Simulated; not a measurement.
Response to strain in KF

Base system: KF in the rock salt structure (space group Fm-3m, No. 225; a = 5.421 Å). Axes: x, y, z lie along the cube axes.

Strains are applied to the cell and any free atomic positions relax.

Computed with Kohn–Sham DFT with the PBE functional, run with PAW and 420 eV plane waves, spin-orbit coupling left out.

```
uniaxial strain ε_zz (%)  band gap (eV)
------------------------  -------------
0                                  5.96
0.5                                5.93
1.5                                   ?
2.5                                5.83
3                                  5.80
```

Fit E_g = E₀ + Dε (ε in %) to the rows shown and predict the withheld row.

Least squares on the printed values gives E₀ = 5.96 eV, D = -52.3 meV per % of strain (largest residual 0.00 eV); this predicts 5.88 eV, and the run gives 5.88 eV, in agreement.

Whether these cells are dynamically stable was not tested.
